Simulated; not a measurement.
By hand: energy of B4TiZr over its parted end members

Consider the energy of B4TiZr over its parted end members. Reaction: ZrB2 (P6/mmm) + TiB2 (P6/mmm) → ZrTiB4 (Pmmm). Negative: the products are lower in energy. The value is per atom of the right-hand side.

ZrTiB4 (Pmmm), 6 atoms in the cell; this is a structure built by hand that this text hasn't matched to a measured one; spin state with PBE: run without spin. Conventional cell: a = 3.107 Å, b = 3.405 Å, c = 5.376 Å, α = β = γ = 90.00°.

ZrB2 (P6/mmm), 3 atoms in the cell. Conventional cell: a = 3.1707 Å, b = 3.1707 Å, c = 3.5431 Å, α = 90.00°, β = 90.00°, γ = 120.00°.

TiB2 (P6/mmm), 3 atoms in the cell; spin state with PBE: run without spin. Conventional cell: a = 3.0320 Å, b = 3.0320 Å, c = 3.2247 Å, α = 90.00°, β = 90.00°, γ = 120.00°.

The program with PAW potentials; structures come from PBE relaxations, nuclei static, no net charge. The program runs with its default PAW set. Other levels take these structures. The lattices are those relaxed with PBE, so at other levels the solids can be strained, which adds to the spread. A dispersion term (D3(BJ), or D4 for r2SCAN) was computed beside these levels and is taken off wherever the name lacks it.

Total energies of the cells in eV, at zero smearing width. They compare only within one column; the weights balance every element.

```tsv
cell	atoms	weight	r2SCAN	PBEsol
ZrTiB4 (Pmmm)	6	+1	-7331.92869	-7219.58323
ZrB2 (P6/mmm)	3	−1	-4511.33438	-4437.21165
TiB2 (P6/mmm)	3	−1	-2820.84015	-2782.61227
```

r2SCAN: (-7331.92869) − (-4511.33438) − (-2820.84015) = 0.246 eV; dividing by 6 atoms gives 41 meV/atom.

PBEsol: (-7219.58323) − (-4437.21165) − (-2782.61227) = 0.241 eV; dividing by 6 atoms gives 40 meV/atom.

What follows from the r2SCAN value: A share of 1/3 of the atoms sit on the mixed sites, so the energy is 123 meV a mixed site. With x = 0.500, the regular-solution parameter is Ω = 123/(x(1 − x)) = 492 meV, and that model's miscibility gap closes at Ω/2k_B = 2900 K; one ordered cell stands for the alloy here, so this is a rough scale.
